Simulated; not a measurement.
# Migration barriers: interstitial Ga in wurtzite GaN, charge state +3

Defect migration in wurtzite GaN: interstitial Ga, charge state +3. The numbers are results of PBE, PAW (plane waves to 420 eV), not measurements.

72-site cell at the relaxed PBE lattice, one k-point at (0.125, 0.250, 0.250), smearing 0.01 eV, spin-restricted, no finite-size correction. No zero-point or tunnelling terms. The charge state is imposed; whether it is stable for some Fermi level was not computed. Sites that were not tried may lie lower.

Barriers: single points on a 2×2×2 k-point mesh shifted by half a step along c at the bands' geometries.

| Route | Start site over the lowest site run (eV) | Hop (Å) | Forward barrier (eV) | Backward barrier (eV) | Neighbours at the start | Neighbours at the saddle | Saddle order | Forward, on the band's own sampling (eV) |
|---|---|---|---|---|---|---|---|---|
| several atoms move together, Ga the farthest | 0.00 | 2.61 | 1.44 | 1.44 | Ga at 2.45, Ga at 2.45, Ga at 2.46; 3 N at 1.95 Å | 3 Ga at 2.27; 2 N at 1.94, N at 1.94 Å | not checked, on a symmetry element | 1.44 |
| several atoms move together, Ga the farthest | 0.00 | 2.29 | 1.48 | 1.48 | N at 1.85, 2 N at 1.98, N at 2.19 Å | Ga at 2.31, Ga at 2.37; N at 1.85, N at 1.99, N at 2.02 Å | not checked, on a symmetry element | 1.47 |

Paths come from nudged elastic bands with a climbing image.  A band can be held on a symmetry element, so unchecked saddle points there may be too high. A further band (several atoms move together, Ga the farthest, 1.85 Å) gave 0.61 eV forward on its own sampling, 0.61 eV above the lowest site run, but a shoulder points to a second hump between its images, so it is not taken as a result. Steps of this kind may still offer an easier way than both routes in the table, so 1.44 eV is not shown to be the barrier that limits migration. A further band (several atoms move together, Ga the farthest, 0.69 Å) gave 0.091 eV forward on its own sampling, 0.091 eV above the lowest site run, but one of its ends is hardly a minimum (the way back has under 0.02 eV), so it is not taken as a result.

The whole set of runs took about 5 core-hours (a rough figure).
